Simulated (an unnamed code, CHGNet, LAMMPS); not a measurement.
**Lattice parameter a of L1₀ (CuAu-type) CuAu: levels of theory against measurement**

Reference value: 2.8 Å (measured, temperature not stated, no zero-point or thermal correction; as tabulated in Nepal et al. (2019), arXiv:1905.09348).

```csv
level (code),value (Å),difference (%)
Lennard-Jones jacobson2022 (LAMMPS),2.826,+0.93
CHGNet 0.3.0 (CHGNet),2.918,+4.21
LDA (unnamed code),2.787,-0.46
PBE (unnamed code),2.863,+2.25
PBE-D3(BJ) (unnamed code),2.831,+1.11
r²SCAN (unnamed code),2.847,+1.68
HSE06 (unnamed code),2.896,+3.43
```

Leaving aside Lennard-Jones jacobson2022, which can be fitted to such values or carry a doubt: The reference's temperature isn't stated, so close values are not ranked against it. Off by more than 1.25 % (a bound picked here): CHGNet 0.3.0 (+4.21 %), PBE (+2.25 %), r²SCAN (+1.68 %), HSE06 (+3.43 %).

The measured value isn't corrected to a static lattice, so vibrations enter the comparison. A static lattice is as a rule a little smaller than the measured one.  Density-functional levels without +SOC have no spin–orbit coupling. Lennard-Jones jacobson2022: the pair parameters belong to the elements and are mixed by rule. Lennard-Jones jacobson2022: pair potentials favour close packing, so symmetry can be all that holds this lattice. HSE06: hybrids on metals are sensitive to the k mesh and can open a false gap. Cutoffs and k meshes differ between the levels. The unnamed code's density-functional and Hartree–Fock values are scalar-relativistic unless marked +SOC, with PAW data made under PBE.

Empirical potentials (Lennard-Jones jacobson2022) are fitted to chosen data, which need not cover the solid at hand: agreement can be built in, and what lay outside the fit can be far off. Machine-learned potentials (CHGNet 0.3.0) are trained on DFT data, which may include these solids.

Differences are worked out from the printed values.

The unnamed code is a program for electronic structure.
